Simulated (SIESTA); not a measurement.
**Several settings converged on FePt (P4mm, 2 atoms in the cell)**

```xyz
2
Lattice="2.7336 0.0000 0.0000 0.0000 2.7336 0.0000 0.0000 0.0000 3.7285" Properties=species:S:1:pos:R:3 pbc="T T T"
Fe     0.0000     0.0000     0.0500
Pt     1.3668     1.3668     1.8643
```
Moments meant for the start (each program seeds them in its own way; μB, in the order of the atoms Fe Pt): 3.0 0.0.

Base method: GGA PBE, numerical atomic orbitals DZP, PseudoDojo PBE standard norm-conserving potentials (rewritten from UPF to PSML) (SIESTA).

Base settings: XC.functional = GGA; XC.authors = PBE; potentials = PseudoDojo PBE standard; PAO.BasisSize = DZP; PAO.EnergyShift = 0.005 Ry; MeshCutoff = 400 Ry; kgrid.MonkhorstPack = 6 6 4; OccupationFunction = MP; OccupationMPOrder = 0; ElectronicTemperature = 100 meV.

**The k-point mesh**

The second cell is the first with its lattice scaled by 0.98.

Only quantities that move along the ladder and can be compared are tabulated.

| kgrid.MonkhorstPack | free energy less the last step's (meV/atom) | energy of the compressed cell less the first (meV/atom) | pressure (GPa) | largest difference of a force vector from the last step's (eV/Å) | net moment (μB/atom) |
|---|---|---|---|---|---|
| 2 2 2 | 1031.88 | 105.23 | 12.42 | 0.066 | 1.791 |
| 3 3 3 | -72.36 | 52.03 | 2.62 | 0.022 | 1.769 |
| 5 5 4 | 28.97 | 55.36 | 3.70 | 0.004 | 1.843 |
| 6 6 4 | -8.80 | 40.86 | 0.83 | 0.003 | 1.694 |
| 7 7 5 | 9.15 | 45.95 | 1.74 | 0.004 | 1.705 |
| 9 9 7 | 0.93 | 44.02 | 1.19 | 0.005 | 1.674 |
| 14 14 10 | 0.00 | 43.96 | 1.33 | 0.000 | 1.692 |

Coarsest kgrid.MonkhorstPack that holds the free energy within 2 meV/atom of the last step, with all finer ones: 9 9 7; the step before is off by 9.1 meV/atom.

Coarsest kgrid.MonkhorstPack that holds the forces within 0.01 eV/Å of the last step, with all finer ones: 5 5 4; the step before is off by 0.022 eV/Å.

Coarsest kgrid.MonkhorstPack that holds the energy of the compressed cell less the first within 0.2 meV/atom of the last step, with all finer ones: 9 9 7; the step before is off by 2.0 meV/atom.

**The k-point mesh at a smearing width of 0.02 eV**

In this ladder: ElectronicTemperature = 20 meV.

Only quantities that move along the ladder and can be compared are tabulated.

```csv
kgrid.MonkhorstPack,free energy less the last step's (meV/atom),pressure (GPa),largest difference of a force vector from the last step's (eV/Å),net moment (μB/atom)
4 4 3,-18.14,0.70,0.055,1.680
6 6 5,-7.44,1.91,0.003,1.733
9 9 7,1.34,1.17,0.004,1.673
13 13 10,0.30,1.23,0.001,1.693
19 19 14,0.12,1.37,0.001,1.698
23 23 17,0.00,1.33,0.000,1.698
```

Coarsest kgrid.MonkhorstPack that holds the net moment within 0.02 μB/atom of the last step, with all finer ones: 13 13 10; the step before is off by 0.024 μB/atom.

Coarsest kgrid.MonkhorstPack that holds the free energy within 1 meV/atom of the last step, with all finer ones: 13 13 10; the step before is off by 1.3 meV/atom.

Coarsest kgrid.MonkhorstPack that holds the forces within 0.02 eV/Å of the last step, with all finer ones: 6 6 5; the step before is off by 0.055 eV/Å.

**The k-point mesh at a smearing width of 0.3 eV**

In this ladder: ElectronicTemperature = 300 meV.

Only quantities that move along the ladder and can be compared are tabulated.

| kgrid.MonkhorstPack | free energy less the last step's (meV/atom) | pressure (GPa) | largest difference of a force vector from the last step's (eV/Å) | net moment (μB/atom) |
|---|---|---|---|---|
| 4 4 3 | -17.56 | 0.75 | 0.058 | 1.677 |
| 6 6 5 | -10.60 | 1.31 | 0.006 | 1.695 |
| 9 9 7 | 2.54 | 1.51 | 0.000 | 1.683 |
| 13 13 10 | -0.66 | 1.51 | 0.000 | 1.696 |
| 19 19 14 | 0.04 | 1.58 | 0.000 | 1.698 |
| 23 23 17 | 0.00 | 1.57 | 0.000 | 1.698 |

Coarsest kgrid.MonkhorstPack that holds the pressure within 0.2 GPa of the last step, with all finer ones: 9 9 7; the step before is off by 0.26 GPa.

Coarsest kgrid.MonkhorstPack that holds the free energy within 1 meV/atom of the last step, with all finer ones: 13 13 10; the step before is off by 2.5 meV/atom.

Coarsest kgrid.MonkhorstPack that holds the forces within 0.005 eV/Å of the last step, with all finer ones: 9 9 7; the step before is off by 0.006 eV/Å.

On the base run: the starting cell has typed, rounded lattice constants, without a prior relaxation at this level. Its lattice was rescaled by up to half a per cent. One atom was moved a little off its site on purpose. With one magnetic atom in the cell only a parallel order is possible. Values carry the incompleteness of an atom-centred basis. Without a gap this mesh is coarse (it stands for a supercell whose shortest vector is 15 Å).
